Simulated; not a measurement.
**Ge: x(Sn) = 0.75, 8 atoms, Cm**

The parent structure is Ge in the diamond structure (space group Fd-3m, No. 227; a = 5.762 Å).

The other end (x = 1) is Sn in the diamond structure (space group Fd-3m, No. 227): 36.85 Å³/atom, gap zero.

It is then changed as follows: a fraction x = 0.75 of the Ge sites is given to Sn, ordered in a cell of 8 atoms (starting symmetry Cm) and fully relaxed.

All numbers come from PBE (plane waves to 420 eV, PAW, without spin-orbit coupling). Settings: 11×11×6 k-points, 0.05 eV Fermi–Dirac smearing, for the changed cell.

```csv
quantity,base,changed,shift
volume per atom,23.91 Å³,33.32 Å³,+9.41 Å³
density,5.05 g/cm³,5.34 g/cm³,+0.297 g/cm³
shortest interatomic distance,2.495 Å,2.692 Å,+0.1975 Å
band gap,zero,zero,–
mixing energy (to 0.01 eV only: unlike meshes or grids),–,+0.03 eV/atom,–
deviation of the volume from the linear (Vegard-type) interpolation,–,-0.9 %,–
```

These are small ordered cells, not random alloys; other orderings at the same x differ. Stability against distortions was not tested. The final runs are not spin-polarised. A zero or small gap of Ge can be the functional's error rather than a property of the material.

The program is an electronic-structure code.
